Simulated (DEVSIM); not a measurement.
Model (solved in DEVSIM): 1D drift-diffusion, Boltzmann statistics, complete ionisation; no tunnelling, impact ionisation, image-force lowering or self-heating.

System: GaP n-i-p diode, at 400 K.

```
layer (left to right)  material  thickness (μm)  Nd (cm⁻³)  Na (cm⁻³)  τn (s)  τp (s)
---------------------  --------  --------------  ---------  ---------  ------  ------
1                           GaP            1.10     1.1e17          -  1.1e-7  1.1e-7
2                           GaP            9.10          -     1.8e13  1.1e-7  1.1e-7
3                           GaP            1.70          -     9.1e18  1.1e-7  1.1e-7
```

Left contact: ohmic. Right contact: ohmic. Voltage is applied to the left contact. Recombination: SRH at mid-gap. Mobility is μmin + (μ − μmin)/(1 + (N/Nref)^α).

Constants are typed, rounded textbook-type inputs, not results; the design itself was drawn at random and stands for no fabricated device. Values at 300 K; Nc and Nv go as T^1.5, mobilities as T to minus their exponent, the gap by Varshni's rule with the affinity fixed. The table also holds parameters that only a changed run uses.

```csv
parameter,GaP
gap (eV),2.26
affinity (eV),3.8
permittivity,11.1
Nc (cm⁻³),1.8e19
Nv (cm⁻³),1.9e19
μn (cm²/Vs),250
μp (cm²/Vs),150
"μn,min",10
"μp,min",10
"Nref,n",4.4e18
"Nref,p",1e18
αn,0.8
αp,0.85
T exponent of μn,1.6
T exponent of μp,1.98
Cn (cm⁶/s),1e-30
Cp (cm⁶/s),1e-30
Varshni α (eV/K),0.00058
Varshni β (K),372
```

One input was changed, with this effect: potential step across the device at zero bias little changed (1.987 V); dark forward voltage at 1 A/cm² 1.557 → 1.531 V; dark forward voltage at 100 A/cm² little changed (1.845 V).

Problem. Which change was it?
(A) thickness of layer 3 1.7 → 8.5 μm
(B) thickness of layer 2 9.1 → 46 μm
(C) Auger recombination switched on
(D) minority lifetime in layer 3 1.1e-07 → 1.1e-06 s
(E) minority lifetime in layer 2 1.1e-07 → 3.3e-09 s
(F) doping Nd of layer 1 1.1e+17 → 3.3e+15 cm^-3
(G) minority lifetime in layer 1 1.1e-07 → 3.3e-09 s
(H) constant mobility in place of the doping-dependent one

Solution. E, minority lifetime in layer 2 1.1e-07 → 3.3e-09 s
